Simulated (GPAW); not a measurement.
Worked example: zone-centre phonon calculation of InP (F-43m, 2 atoms in the cell) in GPAW.

Computed with PBE, GPAW PAW datasets PBE (gpaw-data 1.0.1) (plane waves; GPAW).

```
InP
1.0
    0.00000     3.01072     3.01072
    3.01072     0.00000     3.01072
    3.01072     3.01072     0.00000
In P
1 1
Cartesian
  0.00000   0.00000   0.00000
  1.50536   1.50536   1.50536
```

Reference input (self-consistent single point, DFT PBE, plane waves, GPAW PAW datasets PBE (gpaw-data 1.0.1)): mode = pw; ecut = 550 eV; xc = PBE; kpts = 5 5 5; mesh shift (steps) = 0 0 0; occupations.name = fermi-dirac; occupations.width = 0.01 eV; nbands = -8; convergence.bands = -6; symmetry.symmorphic = false; symmetry.tolerance = 0.0005; maxiter = 120. This run's input differs from it in these lines:

```diff
@@ -2,2 +2,3 @@
 from ase.units import GPa
+from ase.vibrations import Vibrations
 from gpaw import GPAW, PW, FermiDirac
@@ -17,4 +18,4 @@
             nbands=-8,
-            convergence={'bands': -6},
-            symmetry={'symmorphic': False, 'tolerance': 0.0005},
+            convergence={'density': 1e-05, 'bands': -6},
+            symmetry={'point_group': False},
             maxiter=120,
@@ -32 +33,6 @@
 
+vib = Vibrations(atoms, delta=0.02)
+vib.run()
+vib.summary()
+frequencies = vib.get_frequencies()
+
```

The program printed (abridged):

```
     iter     time        total  log10-change:
                         energy   eigst   dens
iter:   1 --:--:--    -8.925666   +0.52
iter:   2 --:--:--    -8.852323   -1.00  -1.10
iter:   3 --:--:--    -8.587171   -1.52  -1.14
iter:   4 --:--:--    -8.587025   -3.15  -1.51
iter:   5 --:--:--    -8.588041c  -2.80  -1.62
iter:   6 --:--:--    -8.586304c  -4.10  -2.56
iter:   7 --:--:--    -8.586353c  -5.30  -2.67
iter:   8 --:--:--    -8.585972c  -4.41  -2.65
iter:   9 --:--:--    -8.586131c  -5.01  -2.99
iter:  10 --:--:--    -8.586143c  -6.57  -3.36
iter:  11 --:--:--    -8.586144c  -6.93  -3.39
iter:  12 --:--:--    -8.586044c  -5.44  -3.46
iter:  13 --:--:--    -8.586028c  -5.87  -3.77
iter:  14 --:--:--    -8.586028c  -7.27  -4.37
iter:  15 --:--:--    -8.586028c  -7.91c -4.36
iter:  16 --:--:--    -8.586028c  -8.77c -4.35
iter:  17 --:--:--    -8.586028c  -8.43c -4.39
iter:  18 --:--:--    -8.586028c  -7.92c -4.40
iter:  19 --:--:--    -8.586029c  -7.70c -4.38
iter:  20 --:--:--    -8.586029c  -9.02c -4.39
iter:  21 --:--:--    -8.586028c  -7.31  -4.41
iter:  22 --:--:--    -8.586028c  -8.92c -5.15c
Converged after 22 iterations.

Dipole moment: (-2.623661, -2.623661, -2.623661) |e|*Ang

Energy contributions relative to reference atoms: (reference = -169278.333319)

Kinetic:        +16.671928
Potential:      -15.920604
External:        +0.000000
XC:              -9.468340
Entropy (-ST):   -0.000000
Local:           +0.130987
SIC:             +0.000000
--------------------------
Free energy:     -8.586028
Extrapolated:    -8.586028

Showing only first 2 kpts
 Kpt  Band  Eigenvalues  Occupancy
  0     7      4.10934    2.00000
  0     8      4.10934    2.00000
  0     9      4.37404    0.00001
  0    10      8.15351    0.00000

  1     7      3.74967    2.00000
  1     8      3.74967    2.00000
  1     9      5.66614    0.00000
  1    10      8.66960    0.00000

Fermi level: 4.24719

Gap: 0.265 eV
Transition (v -> c):
   [... lines left out ...]
Atomic positions and initial magnetic moments
Free energy:     -8.584691
Fermi level: 4.25998
Gap: 0.229 eV
Atomic positions and initial magnetic moments
Free energy:     -8.584691
Fermi level: 4.25997
Gap: 0.229 eV
Atomic positions and initial magnetic moments
Free energy:     -8.584691
   [... lines left out ...]
No difference between direct/indirect transitions

Forces in eV/Ang:
  0 In   -0.00000   -0.00000    0.13206
  1 P     0.00000    0.00000   -0.13416

---------------------
  #    meV     cm^-1
---------------------
  0    0.7       5.4
  1    0.9       7.3
  2    1.1       8.6
  3   33.8     272.9
  4   33.8     273.0
  5   33.8     273.0
---------------------
Zero-point energy: 0.052 eV
```

The undisplaced cell converged in 22 iterations. GPAW prints stress with tension positive. 

Summary of the result:
| Property | Result |
|---|---|
| Pressure | -2.08 GPa |
| Zone-centre frequencies (cm⁻¹; negative means imaginary) | 5, 7, 9, 273, 273, 273 |

The three optical modes coincide because displacements in a single primitive cell leave out the long-range field that splits LO from TO in a polar crystal like InP. The three lowest modes are acoustic and should be zero; what remains is numerical error.

The starting cell comes from a database of computed structures (which also holds hypothetical and non-ambient phases and stackings), without a prior relaxation at this level. Its lattice was rescaled by a random factor within 2.5 % of one. The log's line on a gap gives a spacing of levels on this mesh, which the program prints for metals too.

Cost on one core of a shared machine: roughly 5 min.
